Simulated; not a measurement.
# Thickness series in Ce

Base system: Ce in the fcc (Cu type) structure (space group Fm-3m, No. 225).

```xyz
1
Lattice="0.0000 2.3319 2.3319 2.3319 0.0000 2.3319 2.3319 2.3319 0.0000" Properties=species:S:1:pos:R:3 pbc="T T T"
Ce     0.0000     0.0000     0.0000
```

Cartesian axes are those of the cell as printed.

Free-standing slabs (1 atom(s) a layer) normal to [111] with 15 Å of vacuum; in-plane cell held at bulk.

Level of theory: r2SCAN, no spin-orbit coupling.

Notes on the quantities. excess energy per area of both faces: slab less bulk energy over the cell's area: twice a surface energy; uncertain by up to 0.1 J/m²; layer's space group: with vacuum.

```tsv
variant	excess energy per area of both faces	layer's space group	thickness between the outermost nuclei	shortest interatomic distance
base	–	–	–	3.298 Å
1 layer	–	P6/mmm (No. 191)	–	3.298 Å
2 layers	2.42 J/m²	P-3m1 (No. 164)	2.78 Å	3.298 Å
3 layers	2.49 J/m²	P-3m1 (No. 164)	5.41 Å	3.298 Å
4 layers	2.4 J/m²	P-3m1 (No. 164)	8.07 Å	3.263 Å
5 layers	2.4 J/m²	P-3m1 (No. 164)	10.79 Å	3.289 Å
6 layers	2.4 J/m²	P-3m1 (No. 164)	13.48 Å	[?]
7 layers	2.4 J/m²	P-3m1 (No. 164)	16.19 Å	[?]
```

### Question
What belongs in the blanks?

### Answer

- 6 layers, shortest interatomic distance: 3.286 Å
- 7 layers, shortest interatomic distance: 3.291 Å

Open 4f shells without U are poorly described, and the f state was not checked. The excess energy carries the mismatch between the slab's and the bulk's meshes. No phonon test of stability was made. Starting moments died away, wholly or in part, for the base; another magnetic solution may exist. All final runs are without spin polarisation.
